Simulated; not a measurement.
# Li(Cl,Br): Li2BrCl

A 16-atom cell of Li(Cl,Br) started in the rock salt structure, site fractions Cl 0.500, Br 0.500, short-range order 0.00 among the nearest mixed sites of the first mixed sublattice (0 is random, a negative value favours unlike neighbours), space group Fd-3m at the end, an ordered arrangement that its symmetry holds.

Level of theory: PBE (plane waves to 420 eV, PAW). Scalar-relativistic, without spin–orbit coupling; PBE gaps are too small against experiment. Its k-point mesh 4×4×4, Fermi–Dirac width 0.01 eV.

| Item | Value |
|---|---|
| volume per atom | 18.95 Å³ |
| Br–Li bonds (within 1.22 times the sum of covalent radii) | 2.717 Å on average, from 2.717 to 2.717 (24) |
| Cl–Li bonds (within 1.22 times the sum of covalent radii) | 2.616 Å on average, from 2.616 to 2.616 (24) |
| PBE gap over the mesh and listed points off it | 5.06 eV |

```
CELL_PARAMETERS angstrom
      0.00000     5.33190     5.33190
      5.33190     0.00000     5.33190
      5.33190     5.33190     0.00000
ATOMIC_POSITIONS crystal
  Li 0.00473 0.98580 0.00473
  Li 0.01420 0.99527 0.49527
  Li 0.00473 0.50473 0.00473
  Li 0.00473 0.50473 0.48580
  Li 0.49527 0.99527 0.01420
  Li 0.49527 0.99527 0.49527
  Li 0.48580 0.50473 0.00473
  Li 0.49527 0.51420 0.49527
  Cl 0.25000 0.25000 0.25000
  Br 0.25000 0.25000 0.75000
  Cl 0.25000 0.75000 0.25000
  Cl 0.25000 0.75000 0.75000
  Br 0.75000 0.25000 0.25000
  Br 0.75000 0.25000 0.75000
  Cl 0.75000 0.75000 0.25000
  Br 0.75000 0.75000 0.75000
```
